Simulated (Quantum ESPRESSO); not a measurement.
Quantum ESPRESSO run on a (001) slab of NaI (cut from a parent of space group no. 225; 8 atoms in the cell): self-consistent single point.

Method: revPBE, GBRV 1.5 ultrasoft (PBE) pseudopotentials (plane waves; Quantum ESPRESSO).

The change in words: lattice scaled in the plane by 1.03; ecutwfc: 40 Ry → 24 Ry; ecutrho: 200 Ry → 120 Ry. Reference geometry:
```yaml
crystal:
  lattice:
    - [4.59739, 0.00000, 0.00000]
    - [0.00000, 4.59739, 0.00000]
    - [0.00000, 0.00000, 21.65600]
  atoms:
    - { symbol: I, position: [0.50000, 0.50000, 0.42568] }
    - { symbol: I, position: [0.00000, 0.00000, 0.27706] }
    - { symbol: I, position: [0.50000, 0.50000, 0.72294] }
    - { symbol: I, position: [0.00000, 0.00000, 0.57431] }
    - { symbol: Na, position: [0.00000, 0.00000, 0.42568] }
    - { symbol: Na, position: [0.50000, 0.50000, 0.27706] }
    - { symbol: Na, position: [0.00000, 0.00000, 0.72294] }
    - { symbol: Na, position: [0.50000, 0.50000, 0.57431] }
```

Reference input (self-consistent single point, DFT, revPBE, plane waves, GBRV 1.5 ultrasoft (PBE) pseudopotentials): ecutwfc = 40 Ry; ecutrho = 200 Ry; occupations = smearing; smearing = methfessel-paxton; degauss = 0.0073499 Ry; input_dft = revpbe; potentials = {I: i_pbe_v1.uspp.F.UPF, Na: na_pbe_v1.5.uspp.F.UPF}; K_POINTS = automatic 4 4 1 0 0 0; conv_thr = 1e-10 Ry; mixing_beta = 0.4. This run's input differs from it in these lines:

```diff
@@ -10,8 +10,8 @@
   ibrav = 6
-  celldm(1) = 8.6877985395
-  celldm(3) = 4.710503906025
+  celldm(1) = 8.9484333460
+  celldm(3) = 4.573304328526
   nat = 8
   ntyp = 2
-  ecutwfc = 40
-  ecutrho = 200
+  ecutwfc = 24
+  ecutrho = 120
   occupations = 'smearing'
@@ -29,10 +29,10 @@
 ATOMIC_POSITIONS angstrom
-I     2.2986925000    2.2986925000    9.2185910480
+I     2.3676535000    2.3676535000    9.2185910480
 I     0.0000000000    0.0000000000    5.9999897040
-I     2.2986925000    2.2986925000   15.6560102960
+I     2.3676535000    2.3676535000   15.6560102960
 I     0.0000000000    0.0000000000   12.4373006720
 Na    0.0000000000    0.0000000000    9.2185910480
-Na    2.2986925000    2.2986925000    5.9999897040
+Na    2.3676535000    2.3676535000    5.9999897040
 Na    0.0000000000    0.0000000000   15.6560102960
-Na    2.2986925000    2.2986925000   12.4373006720
+Na    2.3676535000    2.3676535000   12.4373006720
 K_POINTS automatic
```

Log, with long lists cut:

```
     Self-consistent Calculation

     iteration #  1     ecut=    24.00 Ry     beta= 0.40

     Threshold (ethr) on eigenvalues was too large:
     Diagonalizing with lowered threshold

     negative rho (up, down):  1.029E-03 0.000E+00

     total energy              =    -644.85360895 Ry
     estimated scf accuracy    <       0.16063857 Ry

     iteration #  2     ecut=    24.00 Ry     beta= 0.40

     negative rho (up, down):  1.271E-03 0.000E+00

     total energy              =    -644.87065787 Ry
     estimated scf accuracy    <       0.02023232 Ry

     iteration #  3     ecut=    24.00 Ry     beta= 0.40

     negative rho (up, down):  1.505E-03 0.000E+00

     total energy              =    -644.87428281 Ry
     estimated scf accuracy    <       0.00325103 Ry

   [... 7 blocks of this kind left out ...]

     iteration # 11     ecut=    24.00 Ry     beta= 0.40

     negative rho (up, down):  1.774E-03 0.000E+00

     total energy              =    -644.87496824 Ry
     estimated scf accuracy    <          1.3E-10 Ry

     iteration # 12     ecut=    24.00 Ry     beta= 0.40

     negative rho (up, down):  1.776E-03 0.000E+00
     End of self-consistent calculation

     the Fermi energy is     0.6897 ev

!    total energy              =    -644.87496825 Ry
     estimated scf accuracy    <          6.1E-11 Ry
     smearing contrib. (-TS)   =       0.00000000 Ry
     internal energy E=F+TS    =    -644.87496825 Ry

     convergence has been achieved in  12 iterations

     negative rho (up, down):  1.776E-03 0.000E+00

     Forces acting on atoms (cartesian axes, Ry/au):

     atom    1 type  1   force =     0.00000000    0.00000000   -0.00064425
     atom    2 type  1   force =     0.00000000    0.00000000   -0.00908000
     atom    3 type  1   force =     0.00000000    0.00000000    0.00908000
     atom    4 type  1   force =     0.00000000    0.00000000    0.00064425
     atom    5 type  2   force =     0.00000000    0.00000000   -0.00049119
   [... lines left out ...]
     Total force =     0.014408     Total SCF correction =     0.000025
   [... lines left out ...]

     negative rho (up, down):  1.776E-03 0.000E+00
          total   stress  (Ry/bohr**3)                   (kbar)     P=      -95.78
  -0.00066539   0.00000000   0.00000000          -97.88        0.00        0.00
   0.00000000  -0.00066539   0.00000000            0.00      -97.88        0.00
   0.00000000   0.00000000  -0.00062262            0.00        0.00      -91.59

   JOB DONE.
```

The run converged in 12 iterations. Against the reference run the free energy rises by 610 meV/atom, the largest force goes from 0.279 to 0.233 eV/Å and the gap on the mesh goes from 3.760 to 3.624 eV. Most of the energy rise and of the large negative pressure is an artefact of the cutoff of 24 Ry, which is too low for these potentials, and not an effect of the stretch.

The starting cell comes from a database of computed structures (which also holds hypothetical and non-ambient phases and stackings), without a prior relaxation at this level. The slab is cut from that crystal, and its faces are unrelaxed. Its lattice was rescaled in the plane by a random factor within 2.5 % of one. For this run, on top of that: lattice scaled in the plane by 1.03. Spin-orbit coupling is off. Spin polarisation is off, though cut faces can carry moments; a gap of a slab can lie between surface states.

Cost on one core of a shared machine: roughly 30 s.
